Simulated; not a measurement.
Spinel ZnAl2O4 was calculated with BLYP (plane waves, PAW).

Settings: plane-wave cutoff 520 eV, 8×8×8 k mesh, Fermi–Dirac smearing 0.01 eV, scalar-relativistic PAW data made under PBE.

Shape and atoms are relaxed at each volume.

The direct gap at Γ against volume; x = 100 ln(V/9.954 Å³). One gap is withheld.

```
V (Å³/atom)      x  gap (eV)
-----------  -----  --------
9.556        -4.08         ?
9.755        -2.02     4.032
9.954         0.00     3.878
10.153        1.98     3.728
10.352        3.92     3.582
```

Fit a straight line to the rows shown, give the volume deformation potential and predict the withheld gap.

Means of the 4 rows: x̄ = 0.970, ȳ = 3.8050 eV. Σ(x − x̄)(y − ȳ) = -1.4852 and Σ(x − x̄)² = 19.604, so the slope is -0.0758 eV per unit of x, and dE_g/d ln V = -7.6 eV. At x = -4.08: 3.8050 + (-0.0758) × (-4.08 − (0.970)) = 4.188 eV. The run gives 4.191 eV, 0.003 eV above the line.

Note: the bulk modulus comes from volumes at which shape and atoms were relaxed.
